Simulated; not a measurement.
## Amorphous Al30O33N8

A CHGNet melt-quench gave the starting glass, which DFT then relaxed. O and N atoms were pushed apart under 1.9 Å during the dynamics, to hinder bonds among them. The hot cell started wider than the set density and was brought back towards it in steps. It is the lowest in DFT energy of 2 quenches. It is a model cell: composition and starting density were chosen by hand, and all elements were melted together. No dispersion term was used. It was annealed in between by ab initio MD, 121 steps of 2.0 fs from 1760 K.

Methods: PBE, scalar-relativistic without spin-orbit coupling; r2SCAN, scalar-relativistic without spin-orbit coupling; HSE06, scalar-relativistic without spin-orbit coupling. Geometry, pressure, stress and energy are those of the PBE run. Its sampling: a 2×2×2 Γ-centred mesh; Fermi-Dirac width 0.02 eV; no spin polarisation. Other functionals are single points at the zone centre (r2SCAN at 500 eV; exact exchange cut at the cell's faces), free to take moments where seeds were set. At PBE the levels at the filled edge of the gap are localised (band-tail or defect states), and the nearest spread-out levels lie 3.0 eV apart at the zone centre.

```json
{
 "number_of_atoms_in_the_cell": "71",
 "Density (held, not predicted)": "2.86 g/cm³",
 "volume_per_atom": "11.86 Å³",
 "Pressure on a 2×2×2 Γ-centred mesh": "-2.74 GPa",
 "Largest force and stress component on that mesh (the relaxation ran on the zone centre alone)": "0.05 eV/Å and 2.7 GPa",
 "Level gap on a 2×2×2 Γ-centred mesh (PBE)": "2.27 eV",
 "Level gap at the zone centre (PBE)": "2.25 eV",
 "Level gap at the zone centre (r2SCAN)": "2.74 eV",
 "Level gap at the zone centre (HSE06)": "3.59 eV"
}
```

Bonds are counted up to Al-Al 2.66 Å, Al-O 2.24 Å, Al-N 2.38 Å, O-O 1.58 Å, O-N 1.64 Å, N-N 1.70 Å. Two cations that share two anions don't count as bonded, nor two that share one unless they lie closer than Al-Al 2.59 Å.

| Property | Value |
|---|---|
| Mean coordination of Al by anions | 4.33 (22 with 4, 6 with 5, 2 with 6) |
| Mean coordination of O | 3.00 (2 with 2, 29 with 3, 2 with 4) |
| Mean coordination of N | 3.88 (1 with 3, 7 with 4) |
| Mean Al-O bond | 1.858 Å (spread 0.088 Å, 99 counted) |
| Mean Al-N bond | 1.912 Å (spread 0.098 Å, 31 counted) |

Its density started from a set value of 2.86 g/cm³. The quench (nominally 150 K/ps over its main leg) was far faster than any real one, so the model tends to hold more defects than a real film. A cell of this size samples the disorder only roughly. The volume was held where the preparation left it and the shape relaxed, at a PBE pressure of -2.7 GPa (tension). Stress components on the final sampling reach 2.7 GPa.
